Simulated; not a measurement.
# N on the 1x1 (101) surface of tetragonal ZrO2 (a metastable polymorph) (cut with top plane O), one in a 2x1 cell, started at the site 'bridge O-O (span 4.1 Å)'

Method: PBE (plane waves to 420 eV, PAW).

Slab: 37 atoms, 7.6 Å thick at the start under the adsorbate (thin: gaps and levels are the slab's own); k 3x3x1, smearing 0.01 eV, dipole-corrected; 16 atoms held, the rest relaxed; no symmetry held; spin-polarised, ending with about 3.0 μB a cell; orders that need a larger cell were not tried, no spin-orbit, no U, no dispersion correction. At the end its nearest host atom is Zr, at 2.52 Å, too far for a normal Zr-N bond: the N keeps the three unpaired electrons of a free atom and is only weakly held. In PBE this state lies 1.62 eV over the lowest of the starts that converged ('top O', where the adsorbate paired with a surface O atom).

```
Quantity                                                                                                                                         Result
--------------------------------------------------------------------------------------  ---------------------------------------------------------------
adsorption energy against ½ N2(g)                                                                                                               5.11 eV
change of the step from the bottom to the top vacuum level, against the clean slab                                                             0.008 eV
energy released by relaxation                                                                                                                   0.18 eV
height of the binding atom over the mean of the host atoms within 0.3 Å of the top one                                                          1.647 Å
magnetic moment of the cell                                                                                                                     3.00 μB
nearest host atoms of the binding atom                                                                           Zr at 2.52 Å, O at 2.77 Å, O at 2.84 Å
largest move of a host atom                                                                                                                      0.19 Å
note                                                                                    in the relaxation the adsorbate left its starting site by 1.0 Å
cost                                                                                                             about 40 core-minutes (a rough figure)
```

A negative adsorption energy means that the adsorbate is more stable on the surface than in its reference.
